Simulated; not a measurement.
Input for Re 2H (hh) (in a parent form that need not be the stable one):

Input:
```yaml
crystal:
  lattice:
    - [2.7718586, 0.0, 0.0]
    - [-1.3859293, 2.4004999, 0.0]
    - [0.0, 0.0, 4.5264261]
  atoms:
    - { symbol: Re, position: [0.0, 0.0, 0.0] }
    - { symbol: Re, position: [0.3333333, 0.6666667, 0.5] }
basis:
  ecutwfc: 420
  ecutrho_ratio: 4
  xc_grid: 2
kpoints:
  mp_grid: { grid: [21, 21, 11] }
hamiltonian:
  xc: pbe
  dispersion: none
  pseudopotentials: { kind: paw }
scf:
  n_extra_bands: 13
  occupations: { method: fermi_dirac, width: 0.05 }
output:
  forces: true
  stress: true
relax:
  f_tol: 0.01
  max_steps: 60
  cell: { stress_tol: 0.03 }
```

Calculation: PBE (plane waves to 420 eV, PAW). No spin–orbit coupling. Its k-point mesh 21×21×11, Fermi–Dirac width 0.05 eV.

Q: Write the closing report of this run, without the band table and long remarks, to eight decimals at most.

A: 
```
SCF converged after 8 iterations
Free energy (F): -21736.160561 eV
Harris-Foulkes:  -21736.160561 eV  (|F-HF|=0.00e0)
Internal energy: -21736.147521 eV  (E = F + TS)
E sigma→0 (E₀):  -21736.154041 eV
Entropy (-TS):   -0.013039 eV (-6.520 meV/atom)
Fermi energy:    23.549518 eV
--- Per-component energies (eV) ---
  E_band       = -155.497502
  E_kinetic    = 1081.138037
  E_local      = -1541.360211  (includes V_loc(G=0)·N_el)
  E_nonlocal   = 96.871691
  E_hartree    = 551.226371
  E_xc         = -807.720248
  E_vxc        = -607.854633  (∫ρ·V_xc dr)
  E_paw        = -17317.854488  (= ΣΔE_a)
  E_vpaw       = -286.744976  (= ΣTr[D̂ρ^β])
  E_aug_tail   = -0.000151  (compensation charges beyond the density's cutoff)
  E_ewald      = -3798.448523
  E_smearing   = -0.013039  (= −TS)
  E_closure    = 0.000000  (closes the sum)
  Σ components = -21736.160561   (vs F -21736.160561, Δ=0.00e0)
--- Forces (eV/Å), atoms counted from 1 ---
  atom   1  Re    0.00000000     0.00000000     0.00000000
  atom   2  Re    0.00000000    0.00000000    0.00000000
  max |Σ_I F_I| component: 1.85e-17 eV/Å
--- Stress (GPa, compression-positive) ---
        0.003327       0.000000       0.000000
       0.000000       0.003327       0.000000
        0.000000       0.000000       0.009620
  P = ⅓ Tr σ = 0.0054 GPa (0.054 kbar)
--- Relaxed structure (4 steps of the walk, 3 accepted, 1 SCFs on fresh bases) ---
  F+E_penalty+E_count = -21736.16056072 eV   max|allowed force component| = 1.295e-16 eV/Å   (the final SCF, on the basis selected at the relaxed cell)
  cell:  # Å, volume = 29.8986 Å³
    - [2.77556993, 0.0, 0.0]
    - [-1.38778497, 2.40371407, 0.0]
    - [0.0, 0.0, 4.48142964]
  atoms:
    - { symbol: Re, position: [0.0, 0.0, 0.0] }
    - { symbol: Re, position: [0.33333333, 0.66666667, 0.5] }
```

Cost: roughly 25 core-seconds.
